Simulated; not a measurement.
Sc on the 1x1 (0001) surface of hcp Ru, one in a 2x2 cell, energies for each (25.7 Å²). Energies are against an atom of hcp Sc, without zero-point or thermal terms; each row is named by its start.

Calculation: PBE (plane waves to 420 eV, PAW).

Slab: 17 atoms, 6.3 Å thick at the start under the adsorbate (thin: gaps and levels are the slab's own); k 6x6x1, smearing 0.1 eV, dipole-corrected; 8 atoms held, the rest relaxed; each run with such symmetry as its start has; no spin, no spin-orbit, no U, no dispersion correction.

A negative adsorption energy means that the adsorbate is more stable on the surface than in its reference. Starts that drift may end in the same place. Heights count from the host atoms within 0.3 Å of the top one.

```json
[
 {"starting site": "top Ru", "E_ads (eV)": "-0.59", "height (Å)": "2.08", "nearest host atom (Å)": "Ru 2.20", "Δ work function (eV)": "-2.51", "lateral drift (Å)": "0.0"},
 {"starting site": "hollow Ru-Ru-Ru", "E_ads (eV)": "-0.98", "height (Å)": "1.94", "nearest host atom (Å)": "Ru 2.55", "Δ work function (eV)": "-2.73", "lateral drift (Å)": "0.0"},
 {"starting site": "hollow Ru-Ru-Ru over Ru at depth 2.1 Å", "E_ads (eV)": "-1.15", "height (Å)": "1.93", "nearest host atom (Å)": "Ru 2.54", "Δ work function (eV)": "-2.72", "lateral drift (Å)": "0.0"},
 {"starting site": "bridge Ru-Ru (span 2.7 Å)", "E_ads (eV)": "-1.15", "height (Å)": "1.93", "nearest host atom (Å)": "Ru 2.54", "Δ work function (eV)": "-2.72", "lateral drift (Å)": "0.8"}
]
```
